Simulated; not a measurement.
# What P = −1 GPa does to LiOsO3

The parent structure is LiOsO3 (space group R3c, No. 161; a = 5.030 Å, c = 13.219 Å (hexagonal axes)).

Now apply this change: a negative pressure of −1 GPa.

Level of theory: PBEsol/PAW, scalar-relativistic without spin-orbit coupling. Γ-centred 11×11×11 mesh, Fermi–Dirac width 0.05 eV.

The volume per atom increases by 0.06 Å³, from 9.65 Å³ to 9.71 Å³ and the density decreases by 0.05 g/cm³ (8.43 g/cm³ → 8.39 g/cm³). The lattice parameter a increases by 0.011 Å, from 5.030 Å to 5.041 Å and the shortest interatomic distance grows by 0.006 Å, from 1.926 Å to 1.932 Å. The band gap stays zero.

Final structure:

```
LiOsO3
1.0
    2.52030     1.45510     4.41300
   -2.52030     1.45510     4.41300
    0.00000    -2.91019     4.41300
Li Os O
2 2 6
Direct
  0.71559   0.71559   0.71559
  0.21559   0.21559   0.21559
  0.49991   0.49991   0.49991
  0.99991   0.99991   0.99991
  0.37953   0.12172   0.75542
  0.75542   0.37953   0.12172
  0.12172   0.75542   0.37953
  0.25542   0.62172   0.87953
  0.87953   0.25542   0.62172
  0.62172   0.87953   0.25542
```

Each relaxation kept the symmetry of its starting cell; stability was not tested. Starting moments died away in a run here; a magnetic solution may still exist. No Hubbard U is applied, and the spin state is the run's own (LiOsO3 without spin polarisation); the real compound is a polar metal with no known magnetic order.
